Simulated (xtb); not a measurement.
xtb 6.7.1, GFN1-xTB: Al2(mu-OMe)2(Cl)4 (C[O][Al]([Cl])[Cl].C[O][Al]([Cl])[Cl]), 16 atoms. The geometry is a generated start, not checked to be a minimum at this level.

```yaml
run_flags: --grad
method: GFN1-xTB
"--acc": 1 (default)
"--etemp (K)": 300 (default)
basis_functions: 88
valence_electrons: 60
```

```xyz
16

Al     1.3954    -0.1470    -0.1436
Al    -1.3881     0.1615    -0.0651
O      0.1448     1.1948     0.0516
C      0.3125     2.5952     0.2593
H      1.2547     2.7700     0.7828
H      0.3296     3.1167    -0.6991
H     -0.5158     2.9722     0.8623
Cl     2.5244    -0.3114     1.5361
Cl     2.1351    -0.1879    -2.0362
O     -0.1295    -1.1935    -0.0560
C     -0.3159    -2.6070    -0.0628
H     -1.3803    -2.8265    -0.1677
H      0.2317    -3.0469    -0.8980
H      0.0526    -3.0321     0.8728
Cl    -2.4309     0.2253     1.6759
Cl    -2.2204     0.3166    -1.9125
```

One run each on 1 thread. Values of broydamp tried: 0.02, 0.05, 0.1, 0.2, 0.4 (default), 0.6, 0.8, 1.

Problem. Which value of broydamp needs the fewest SCC iterations, and what happens away from it?

Solution. Fewest SCC iterations, within one of each other: 0.4 (default) with 9, 0.6 with 10, 0.8 with 10. The count rises to 17 at 0.02. All converge to one solution.

| broydamp | SCC iterations | end |
|---|---|---|
| 0.02 | 17 | same solution |
| 0.05 | 15 | same solution |
| 0.1 | 14 | same solution |
| 0.2 | 12 | same solution |
| 0.4 (default) | 9 | same solution |
| 0.6 | 10 | same solution |
| 0.8 | 10 | same solution |
| 1 | 11 | same solution |
